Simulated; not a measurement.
BaSnO3 (Pm-3m): ε∞ = 5.213, static ε₀ = 24.67, effective LO energy 48.5 meV, hole mass 1.93 mₑ (band masses from the program with r2SCAN, rigid bands, cell and atoms relaxed with PBEsol; dielectric constants and zone-centre modes from PBE on its own relaxed cell).

Problem. Work out the Fröhlich coupling α = (1/ε∞ − 1/ε₀) √(m Ry/ħω_LO) and what it means for transport at 300 K.

Solution. 1/ε∞ − 1/ε₀ = 0.151 and √(m × 13.606 eV/ħω) = 23.3, so α = 3.52; in weak coupling the polaron mass is about m(1 + α/6). No mobility is given: intermediate coupling to a stiff mode, where neither simple mobility formula holds.

Model: isotropic Fröhlich coupling of one parabolic band to one effective longitudinal optical (LO) phonon, from the dielectric constants and phonon modes at the zone centre, chosen so that α equals the sum over the polar modes. Acoustic, nonpolar, intervalley and impurity scattering are left out, and they lower the mobility further; with several valleys or bands the averaged mass is a rough stand-in. Semilocal functionals tend to overestimate ε∞, which makes α low and the mobility high.
